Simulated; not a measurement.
## Defect calculation: Zn interstitial in wurtzite ZnO

Computed with PBE, PAW (plane waves to 420 eV). Cell: 192 sites, 4×2×3 repeats of a cell of 8 atoms; final energies on a 2×2×2 shifted mesh. Site at the start: void with 3O nearest. Energies of charged states are corrected for periodic images (point charge plus alignment at distant sites). Dielectric constants: PBE linear response of the host. Host gap at this level: 0.74 eV. A cell of this size leaves errors of a few tenths of an eV. Levels are measured in PBE's own, too narrow, gap. Spin–orbit coupling is left out. Each state is the lowest found from its start.

Formation energies E_f are given with the Fermi level at the valence-band maximum. Chemical conditions: O-rich (Δμ(Zn) = -2.85 eV; only phases computed here count, gases as isolated molecules at 0 K); Zn-rich (Δμ(Zn) = 0.00 eV; only phases computed here count, gases as isolated molecules at 0 K). Reference phases: Zn: hcp Zn.

The name describes the start; the neighbours show where the atoms ended.

Charges with a result: +2, +1, 0. Others weren't obtained, and one of them could lie lower, also by skipping a charge.

| charge | moment (μB) | largest move off a lattice site (Å) | neighbours of the last Zn atom of the defect at the end (Å) | image correction with alignment (eV) | E_f, O-rich (eV) | E_f, Zn-rich (eV) |
|---|---|---|---|---|---|---|
| +2 | not spin-polarised | 0.32 | O 2.02, O 2.03, O 2.03 | 0.69 | 2.99 | 0.14 |
| +1† | quenched | 0.32 | O 2.03, O 2.03, O 2.03 | 0.25 | – | – |
| 0† | not spin-polarised | 0.31 | O 2.03, O 2.03, O 2.03 | 0.00 | 5.20 | 2.35 |

† Not settled in this cell, so no level is given: charge +1: a level filled in part, carriers not clearly localised, level within 0.1 eV of a band edge or past it; charge 0: carriers not clearly localised, level within 0.1 eV of a band edge or past it.

Starting moments that weren't kept: charge +1 began with 1 μB and ended with 0.0.

No other site or start that was run ended lower by more than 0.1 eV.

Flagged in the runs: a host whose relaxation on this sampling wasn't shown to rest, a strain field that reaches the edge of the cell.
